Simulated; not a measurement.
Take Cu3N (space group Pm-3m, No. 221; a = 3.7648 Å) as the base.

One thing is altered: every N is replaced by As, then cell and atoms are relaxed.

Levels (PAW, earlier PAW set): PBEsol (420 eV, no spin-orbit coupling); PBEsol+SOC (420 eV, spin-orbit coupling included).

The geometry is relaxed with PBEsol.

- PBEsol pressure = 0.00 GPa
- PBEsol lowest conduction level above the VBM at special points = M 0.69 eV; R 1.11 eV; Γ 1.74 eV; X 1.79 eV
- PBEsol gap character = direct at M
- PBEsol width of the top valence band = 1.53 eV

What does PBEsol+SOC give at this geometry for the pressure, lowest conduction level above the VBM at special points, gap character and width of the top valence band?

The pressure hardly moves (0.00 GPa against -0.01 GPa); the lowest conduction level above the VBM at special points becomes M 0.68 eV; R 1.09 eV; Γ 1.74 eV; X 1.79 eV (PBEsol: M 0.69 eV; R 1.11 eV; Γ 1.74 eV; X 1.79 eV); the gap character is still direct at M; the width of the top valence band decreases by 0.04 eV to 1.49 eV.

Single points use the geometry relaxed with PBEsol. Differences between runs with and without spin-orbit coupling are approximate. Stability against distortions was not tested. For Cu3As in this form, whether it has been made was not checked. The runs without spin-orbit coupling are not spin-polarised. A zero or small gap of Cu3N can be the functional's error rather than a property of the material.
